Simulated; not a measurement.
This concerns the energy of the reaction as written. Reaction: cell B + 2 AlN (wurtzite) → cell A. A negative value means that the right-hand side lies lower.

Cell A: a periodic stack of composition Ti6Al4N10, 5.04 g/cm³, strained in plane, with a, b and their angle held at those of AlN (rock salt, Fm-3m); the host is a cell whose start was taken from, or built on, an entry of a structure database, and that this text hasn't matched to a measured one; metallic (partly filled levels) with PBE; spin state with PBE: run without spin, k-point mesh 15×15×3.
```xyz
20
Lattice="2.8783 0.0000 0.0000 0.0000 2.8783 0.0000 0.0000 0.0000 21.2694" Properties=species:S:1:pos:R:3 pbc="T T T"
Al     0.0000     0.0000     0.0200
N      1.4391     1.4391     0.0244
N      0.0000     0.0000     2.0605
Al     1.4391     1.4391     2.0608
Al     0.0000     0.0000     4.0966
N      1.4391     1.4391     4.0969
N      0.0000     0.0000     6.1329
Al     1.4391     1.4391     6.1374
Ti     0.0000     0.0000     8.3668
N      1.4391     1.4391     8.2196
N      0.0000     0.0000    10.4856
Ti     1.4391     1.4391    10.4381
Ti     0.0000     0.0000    12.6255
N      1.4391     1.4391    12.6268
N      0.0000     0.0000    14.8000
Ti     1.4391     1.4391    14.8014
Ti     0.0000     0.0000    16.9887
N      1.4391     1.4391    16.9412
N      0.0000     0.0000    19.2072
Ti     1.4391     1.4391    19.0600
```

Cell B: a periodic stack of composition Ti6Al2N8, 5.28 g/cm³, strained in plane, with a, b and their angle held at those of AlN (rock salt, Fm-3m); the host is a cell whose start was taken from, or built on, an entry of a structure database, and that this text hasn't matched to a measured one; metallic (partly filled levels) with PBE; spin state with PBE: run without spin, k-point mesh 15×15×3.
```
CELL_PARAMETERS angstrom
      2.87829     0.00000     0.00000
      0.00000     2.87829     0.00000
      0.00000     0.00000    17.19547
ATOMIC_POSITIONS crystal
  Al 0.00000 0.00000 0.00032
  N  0.50000 0.50000 0.00056
  N  0.00000 0.00000 0.11902
  Al 0.50000 0.50000 0.11926
  Ti 0.00000 0.00000 0.24893
  N  0.50000 0.50000 0.24045
  N  0.00000 0.00000 0.37201
  Ti 0.50000 0.50000 0.36959
  Ti 0.00000 0.00000 0.49622
  N  0.50000 0.50000 0.49677
  N  0.00000 0.00000 0.62280
  Ti 0.50000 0.50000 0.62336
  Ti 0.00000 0.00000 0.74998
  N  0.50000 0.50000 0.74757
  N  0.00000 0.00000 0.87913
  Ti 0.50000 0.50000 0.87065
```

Reference: AlN (wurtzite, P6₃mc), 4 atoms in the cell, k-point mesh 12×12×8 on the run's own vectors. Conventional cell: a = 3.130 Å, b = 3.130 Å, c = 5.018 Å, α = 90.00°, β = 90.00°, γ = 120.00°.

Plane-wave PAW calculations with the program, its default PAW set, cutoff 420 eV, 500 eV for r2SCAN. The structures are at rest with PBE, within the held lattices; other levels are single points on them. Neutral cells; Fermi-Dirac smearing of at most 0.10 eV in the solids, energies taken to zero width. The lattices are those relaxed with PBE or held as stated, so at other levels the solids can be strained, which adds to the spread. Larger cells are relaxed from a start prepared with the learned potential CHGNet till forces fall under 0.03 eV/Å, which some starts already meet. A dispersion term (D3(BJ), or D4 for r2SCAN) was computed beside these levels and is taken off wherever the name lacks it. The PAW files were made for PBE and serve at the other functionals too. Space groups of crystals are read within 0.01 Å. Static lattices, no vibrational contributions. Cells are local rest points, mostly with their start's symmetry. No correction for cell size. Cell A has symmetry P4/nmm within 0.02 Å and got no random move, so less symmetric positions, which may lie lower, weren't tried. Cell B has symmetry P4/nmm within 0.02 Å and got no random move, so less symmetric positions, which may lie lower, weren't tried.

What is the computed value (r2SCAN)?

0.68 eV, for cell B + 2 AlN (wurtzite) → cell A.

List the value at the remaining levels and say how far they part.


| Method | value (eV) | less r2SCAN |
|---|---|---|
| PBE | 0.67 | -0.01 |

The levels shown span only 0.01 eV, too little to tell them apart.
